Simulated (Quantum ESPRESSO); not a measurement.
Worked example: self-consistent single point of Mg6CoSb (Amm2, 8 atoms in the cell) in Quantum ESPRESSO

Method of the run: PBEsol, SSSP 1.1.2 efficiency (PBE) pseudopotentials (plane waves; Quantum ESPRESSO).

Input as run:

```fortran
&CONTROL
 calculation = 'scf'
 prefix = 'pwscf'
 outdir = './tmp/'
 pseudo_dir = './'
 tprnfor = .true.
 tstress = .true.
/
&SYSTEM
 ibrav = 0
 celldm(1) = 9.224036673
 nat = 8
 ntyp = 3
 ecutwfc = 50
 ecutrho = 400
 occupations = 'smearing'
 smearing = 'methfessel-paxton'
 degauss = 0.0073499
 nspin = 2
 starting_magnetization(2) = 0.176
 input_dft = 'pbesol'
/
&ELECTRONS
 conv_thr = 1.0d-10
 mixing_beta = 0.3
/
ATOMIC_SPECIES
Mg    24.3050  Mg.pbe-n-kjpaw_psl.0.3.0.UPF
Co    58.9332  Co_pbe_v1.2.uspp.F.UPF
Sb   121.7600  sb_pbe_v1.4.uspp.F.UPF
ATOMIC_POSITIONS {alat}
Mg    0.000000000   -0.329568884    1.265234128
Mg    0.000000000    0.329568884    1.265234128
Mg    0.000000000    0.000000000    0.729074686
Mg    0.500000000   -0.336483541    0.897651789
Mg    0.500000000    0.336483541    0.897651789
Mg    0.500000000    0.000000000    0.369437713
Co    0.000000000    0.000000000    1.838282772
Sb    0.500000000    0.000000000    1.468561295
K_POINTS {automatic}
7 6 6  0 0 0
CELL_PARAMETERS {alat}
   1.000000000     0.000000000     0.000000000
   0.000000000     0.637883491     1.091396495
   0.000000000    -0.637883491     1.091396495
```

Output, abridged:

```
     file Mg.pbe-n-kjpaw_psl.0.3.0.UPF: wavefunction(s)  3S renormalized

     Message from routine setup:
     using ibrav=0 with symmetry is DISCOURAGED, use correct ibrav instead
     G-vector sticks info
     --------------------
     sticks:   dense  smooth     PW     G-vecs:    dense   smooth      PW
     Sum        3433    1717    495               147671    52215    8089

     bravais-lattice index     =            0
     lattice parameter (alat)  =       9.2240  a.u.
     unit-cell volume          =    1092.7403 (a.u.)^3
     number of atoms/cell      =            8
     number of atomic types    =            3
     number of electrons       =        44.00
     number of Kohn-Sham states=           26
     kinetic-energy cutoff     =      50.0000  Ry
     charge density cutoff     =     400.0000  Ry
     scf convergence threshold =      1.0E-10
     mixing beta               =       0.3000
     number of iterations used =            8  plain     mixing
     Exchange-correlation= PBESOL
                           (   1   4  10   8   0   0   0)

     crystal axes: (cart. coord. in units of alat)
               a(1) = (   1.000000   0.000000   0.000000 )
               a(2) = (   0.000000   0.637883   1.091396 )
               a(3) = (   0.000000  -0.637883   1.091396 )

     reciprocal axes: (cart. coord. in units 2 pi/alat)
               b(1) = (  1.000000  0.000000 -0.000000 )
               b(2) = ( -0.000000  0.783842  0.458129 )
               b(3) = (  0.000000 -0.783842  0.458129 )

     ./Mg.pbe-n-kjpaw_psl.0.3.0.UPF
     Pseudo is Projector augmented-wave + core cor, Zval =  2.0
     Shape of augmentation charge: PSQ
     Using radial grid of 1129 points,  4 beta functions with:
     Q(r) pseudized with 0 coefficients

     ./Co_pbe_v1.2.uspp.F.UPF
     Pseudo is Ultrasoft + core correction, Zval = 17.0
     Using radial grid of  863 points,  6 beta functions with:
     Q(r) pseudized with  8 coefficients,  rinner =    1.200   1.200   1.200
                                                       1.200   1.200

     ./sb_pbe_v1.4.uspp.F.UPF
     Pseudo is Ultrasoft + core correction, Zval = 15.0
     Using radial grid of  891 points,  6 beta functions with:
     Q(r) pseudized with  8 coefficients,  rinner =    1.350   1.350   1.350
                                                       1.350   1.350

     atomic species   valence    mass     pseudopotential
     Mg                2.00    24.30500     Mg( 1.00)
     Co               17.00    58.93320     Co( 1.00)
     Sb               15.00   121.76000     Sb( 1.00)

     Starting magnetic structure
     atomic species   magnetization
     Mg              0.000
     Co              0.176
     Sb              0.000

      4 Sym. Ops. (no inversion) found

   Cartesian axes

     site n.     atom                  positions (alat units)
         1        Mg     tau(   1) = (   0.0000000  -0.3295689   1.2652341  )
         2        Mg     tau(   2) = (   0.0000000   0.3295689   1.2652341  )
         3        Mg     tau(   3) = (   0.0000000   0.0000000   0.7290747  )
         4        Mg     tau(   4) = (   0.5000000  -0.3364835   0.8976518  )
         5        Mg     tau(   5) = (   0.5000000   0.3364835   0.8976518  )
         6        Mg     tau(   6) = (   0.5000000   0.0000000   0.3694377  )
         7        Co     tau(   7) = (   0.0000000   0.0000000   1.8382828  )
         8        Sb     tau(   8) = (   0.5000000   0.0000000   1.4685613  )

     number of k points=    52  Methfessel-Paxton smearing, width (Ry)=  0.0073
                       cart. coord. in units 2pi/alat
        k(    1) = (   0.0000000   0.0000000   0.0000000), wk =   0.0039683
        k(    2) = (   0.0000000  -0.1306404   0.0763548), wk =   0.0158730
        k(    3) = (   0.0000000  -0.2612807   0.1527095), wk =   0.0158730
   [... 49 lines left out ...]

     Dense  grid:   147671 G-vectors     FFT dimensions: (  60,  75,  75)

     Smooth grid:    52215 G-vectors     FFT dimensions: (  45,  54,  54)

     Initial potential from superposition of free atoms

     starting charge      41.9944, renormalised to      44.0000

     Self-consistent Calculation

     iteration #  1     ecut=    50.00 Ry     beta= 0.30
     Davidson diagonalization with overlap
     ethr =  1.00E-02,  avg # of iterations =  3.5

     total energy              =    -663.66622446 Ry
     estimated scf accuracy    <      38.86401723 Ry

     total magnetization       =     0.44 Bohr mag/cell
     absolute magnetization    =     0.55 Bohr mag/cell

     iteration #  2     ecut=    50.00 Ry     beta= 0.30
     Davidson diagonalization with overlap
     ethr =  1.00E-02,  avg # of iterations =  3.0

     total energy              =    -679.69773872 Ry
     estimated scf accuracy    <      43.65170323 Ry

     total magnetization       =     0.23 Bohr mag/cell
     absolute magnetization    =     0.26 Bohr mag/cell

     iteration #  3     ecut=    50.00 Ry     beta= 0.30
     Davidson diagonalization with overlap
     ethr =  1.00E-02,  avg # of iterations =  2.0

     total energy              =    -677.54967517 Ry
     estimated scf accuracy    <      12.98753649 Ry

     total magnetization       =     0.13 Bohr mag/cell
     absolute magnetization    =     0.17 Bohr mag/cell

   [... 20 blocks of this kind left out ...]

     iteration # 24     ecut=    50.00 Ry     beta= 0.30
     Davidson diagonalization with overlap
     ethr =  1.01E-12,  avg # of iterations =  6.2

     total energy              =    -679.20956483 Ry
     estimated scf accuracy    <          1.2E-10 Ry

     total magnetization       =     0.86 Bohr mag/cell
     absolute magnetization    =     1.53 Bohr mag/cell

     iteration # 25     ecut=    50.00 Ry     beta= 0.30
     Davidson diagonalization with overlap
     ethr =  2.73E-13,  avg # of iterations =  5.1

     Magnetic moment per site  (integrated on atomic sphere of radius R)
     atom   1 (R=0.248)  charge=  0.8615  magn= -0.0179
     atom   2 (R=0.248)  charge=  0.8615  magn= -0.0179
     atom   3 (R=0.248)  charge=  0.8817  magn= -0.0215
     atom   4 (R=0.248)  charge=  0.8823  magn= -0.0238
     atom   5 (R=0.248)  charge=  0.8823  magn= -0.0238
     atom   6 (R=0.248)  charge=  0.9095  magn=  0.0004
     atom   7 (R=0.249)  charge= 16.1693  magn=  1.1501
     atom   8 (R=0.248)  charge= 12.8292  magn= -0.0102

     End of self-consistent calculation

     Number of k-points >= 100: set verbosity='high' to print the bands.

     the Fermi energy is     6.3659 ev

!    total energy              =    -679.20956483 Ry
     estimated scf accuracy    <          7.9E-11 Ry
     smearing contrib. (-TS)   =       0.00002367 Ry
     internal energy E=F+TS    =    -679.20958850 Ry

     The total energy is F=E-TS. E is the sum of the following terms:
     one-electron contribution =    -449.30783320 Ry
     hartree contribution      =     240.34511755 Ry
     xc contribution           =     -85.61159230 Ry
     ewald contribution        =    -201.93536678 Ry
     one-center paw contrib.   =    -182.69991378 Ry

     total magnetization       =     0.86 Bohr mag/cell
     absolute magnetization    =     1.53 Bohr mag/cell

     convergence has been achieved in  25 iterations

     Forces acting on atoms (cartesian axes, Ry/au):

     atom    1 type  1   force =     0.00000000    0.00056128   -0.00018863
     atom    2 type  1   force =     0.00000000   -0.00056128   -0.00018863
     atom    3 type  1   force =     0.00000000    0.00000000    0.00039583
     atom    4 type  1   force =     0.00000000   -0.00161588   -0.00210316
     atom    5 type  1   force =     0.00000000    0.00161588   -0.00210316
     atom    6 type  1   force =     0.00000000    0.00000000    0.00024201
     atom    7 type  2   force =     0.00000000    0.00000000    0.00100484
     atom    8 type  3   force =     0.00000000    0.00000000    0.00294091

     Total force =     0.004964     Total SCF correction =     0.000006

          total   stress  (Ry/bohr**3)                   (kbar)     P=      -14.53
  -0.00010194   0.00000000   0.00000000          -15.00        0.00        0.00
   0.00000000  -0.00010017   0.00000000            0.00      -14.74        0.00
   0.00000000   0.00000000  -0.00009410            0.00        0.00      -13.84

   JOB DONE.
```

The run converged in 25 iterations.

The starting cell comes from a database of computed structures (which also holds hypothetical and non-ambient phases and stackings), without a prior relaxation at this level. With one magnetic atom in the cell only a parallel order is possible.

Cost on one core of a shared machine: roughly 20 min.
